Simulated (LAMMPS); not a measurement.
Quenches at 1e+13 K/s across the composition of Cu (fcc) with a share x of Cu sites Ni; each row starts from its own melt temperature.

Level of theory: classical MD, pair style eam, the elements' _u3.eam files (universal-3 set of Foiles, Baskes and Daw) (LAMMPS).

```csv
x,density,state
0.25,8.62 g/cm³ (one sample),crystallised
0.5,8.56 g/cm³ (one sample),partly crystallised
0.75,8.58 g/cm³ (one sample),crystallised
```

Caution: the cell keeps the atom count and shape of the starting crystal, which eases freezing.
